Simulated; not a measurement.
Consider PtAs$_{2}$ (space group Pa-3, No. 205; a = 6.058 Å). Axes: x, y, z lie along the cube axes.

The values are results of PBE, PAW, 420 eV (no SOC), not measurements.

For the base:

The pressure is -0.01 GPa.

Modification: the cell is compressed by 5.27 % along y with no lateral relaxation, atoms relaxed at fixed cell.

Q: What does the calculation give for the energy relative to the base after the change?

A: The energy goes up by 52 meV/atom.

Q: What happens to the pressure?

A: The pressure (mean of the normal stresses, compression positive) goes up by 8.71 GPa, from -0.01 GPa to 8.70 GPa.

Q: Estimate the effect on the largest internal atomic displacement.

A: The largest internal atomic displacement is 0.040 Å.

The cells carry an imposed strain or load. No phonon test of stability was made.
